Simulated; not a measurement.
Start from NbC in the rock salt structure (space group Fm-3m, No. 225; a = 4.4822 Å; relaxed with 0.1 eV smearing). Axes: x, y, z lie along the cube axes.

The values are results of r2SCAN (PAW, no spin-orbit coupling), not measurements.

Strains are applied to the cell and any free atomic positions relax.

One change was made to it. Results:

The shortest interatomic distance decreases by 0.044 Å (2.241 Å → 2.197 Å); the energy rises by 9.7 meV/atom.

Problem. Which of these changes matches the shifts?
(A) uniaxial strain ε_xx = −1.95 %
(B) strain tensor (xx, yy, zz, yz, xz, xy) = (+1.42, +2.03, −0.82, −0.04, +0.21, −1.53) %
(C) uniaxial strain ε_xx = −4.84 %

Solution. A, uniaxial strain ε_xx = −1.95 %. For comparison, the energy relative to the base in the other runs: strain tensor (xx, yy, zz, yz, xz, xy) = (+1.42, +2.03, −0.82, −0.04, +0.21, −1.53) % gives +20 meV/atom; uniaxial strain ε_xx = −4.84 % gives +66 meV/atom.

No phonon test of stability was made. The final runs are not spin-polarised. An odd electron count without spin: NbC.
